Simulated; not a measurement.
The reference is PbS in the rock salt structure (space group Fm-3m, No. 225; a = 5.845 Å). Axes: x, y, z lie along the cube axes.

Level of theory: LDA, spin-orbit coupling left out.

Base values:

| Property | Value |
|---|---|
| Band gap | 0.06 eV |
| Pressure | 0.0 GPa |

Modification: tensor shear ε_xy = +0.86 % (engineering shear γ = 0.0172); the atoms relax in the strained cell.

**Question.** What happens to the band gap?

**Answer.** The band gap changes from 0.06 eV to zero.

**Question.** Estimate the effect on the energy relative to the base.

**Answer.** The energy goes up by 0.4 meV/atom.

**Question.** Predict the new pressure.

**Answer.** The pressure (mean of the normal stresses, compression positive) remains 0.0 GPa.

The mesh was chosen for an insulator and is coarse for the gapless case. Spin-orbit coupling, missing from the scalar runs, can matter with Pb. Stability against distortions was not tested. The final runs are not spin-polarised. A zero or small gap of PbS can be the functional's error rather than a property of the material.
